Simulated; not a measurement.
Worked example: self-consistent single point of the (001) slab of LaSF (cut from a parent of space group no. 129; 6 atoms in the cell) in the unnamed code.

Method of the run: LDA (PW92), default PAW files made with PBE (plane waves; the unnamed code).

```
LaFS
1.0
    4.02843     0.00000     0.00000
    0.00000     4.02843     0.00000
    0.00000     0.00000    18.83191
La S F
2 2 2
Cartesian
  0.00000   2.01421   7.82230
  2.01421   0.00000  11.00960
  2.01421   0.00000   7.00001
  0.00000   2.01421  11.83190
  2.01421   2.01421   9.41592
  0.00000   0.00000   9.41592
```

Reference input (self-consistent single point, DFT, LDA (PW92), plane waves, default PAW files made with PBE): basis.ecutwfc = 420 eV; kpoints.mp_grid.grid = 6 6 1; hamiltonian.xc = lda; hamiltonian.pseudopotentials = {kind: paw} (the program's default PAW files); scf.occupations.method = fermi_dirac; scf.occupations.width = 0.05 eV. This run's input differs from it in these lines:

Unnamed-code input:
```diff
@@ -16,3 +16,3 @@
 kpoints:
-  mp_grid: { grid: [6, 6, 1] }
+  mp_grid: { grid: [7, 7, 1] }
 hamiltonian:
```

Output, abridged:

```
SCF iter   1: F=—  HF=-15490.868791 eV  |F-HF|=—  |Δ(HF+E_count)|=         —  Δρ=8.23e-3  dr2=1.66e-1  ethr=1.77e-3  ⟨swp⟩=5.2  Hψ=1282  notcnv=0
all-band conjugate gradients solve this SCF's bands
preconditioner: auto → Resta (q_TF=auto, 2.004 Å⁻¹)
SCF iter   2: F=—  HF=-15490.839747 eV  |F-HF|=—  |Δ(HF+E_count)|=   2.90e-2  Δρ=3.59e-3  dr2=2.07e-2  ethr=3.46e-4  ⟨swp⟩=5.0  Hψ=778  notcnv=0  defer=4
   [... lines left out ...]
SCF iter   5: F=—  HF=-15490.836832 eV  |F-HF|=—  |Δ(HF+E_count)|=   1.24e-5  Δρ=7.32e-5  dr2=2.88e-5  ethr=1.09e-6  ⟨swp⟩=2.4  Hψ=463  notcnv=0  defer=4
SCF iter   6: F=—  HF=-15490.836891 eV  |F-HF|=—  |Δ(HF+E_count)|=   5.90e-5  Δρ=2.64e-5  dr2=4.05e-6  ethr=6.01e-8  ⟨swp⟩=2.3  Hψ=458  notcnv=0  defer=4
SCF iter   7: F=—  HF=-15490.836892 eV  |F-HF|=—  |Δ(HF+E_count)|=   1.96e-6  Δρ=6.05e-6  dr2=1.09e-7  ethr=8.44e-9  ⟨swp⟩=2.0  Hψ=506  notcnv=0  defer=4
SCF iter   8: F=-15490.836893 eV  HF=-15490.836893 eV  |F-HF|=9.09e-11  |Δ(HF+E_count)|=   4.47e-8  Δρ=1.48e-6  dr2=7.06e-9  ethr=2.08e-10  ⟨swp⟩=15.6  Hψ=1803  notcnv=0
SCF 1 converged in 8 iterations: F = -15490.836893 eV  dr2 = 7.06e-9
Free energy (F): -15490.836893 eV
Internal energy: -15490.836893 eV  (E = F + TS)
E sigma→0 (E₀):  -15490.836893 eV
Fermi energy:    0.300950 eV
--- Forces (eV/Å), atoms counted from 1 ---
  atom   1  La     0.00000000     0.00000000     0.62611767
  atom   2  La     0.00000000     0.00000000    -0.62611767
  atom   3  S     -0.00000000     0.00000000    -0.05507257
  atom   4  S     -0.00000000     0.00000000     0.05507257
  atom   5  F      0.00000000     0.00000000     0.00000000
  atom   6  F      0.00000000     0.00000000     0.00000000
--- Stress (GPa, compression-positive) ---
       -3.946291       0.000000       0.000000
        0.000000      -3.946291       0.000000
        0.000000       0.000000      -0.906939
  P = ⅓ Tr σ = -2.9332 GPa (-29.332 kbar)
  The stress holds the Pulay correction. Without it, at fixed plane waves, as pw.x and ABINIT print it: P = -3.0430 GPa
```

The run converged in 8 iterations. Against the reference run the free energy hardly moves (within 1 meV/atom), the largest force stays at 0.626 eV/Å and the gap on the mesh goes from 1.815 to 1.802 eV.

The starting cell comes from a database of computed structures (which also holds hypothetical and non-ambient phases and stackings), without a prior relaxation at this level. The slab is cut from that crystal, and its faces are unrelaxed. Its lattice was rescaled by up to half a per cent. Spin polarisation is off, though cut faces can carry moments; a gap of a slab can lie between surface states.
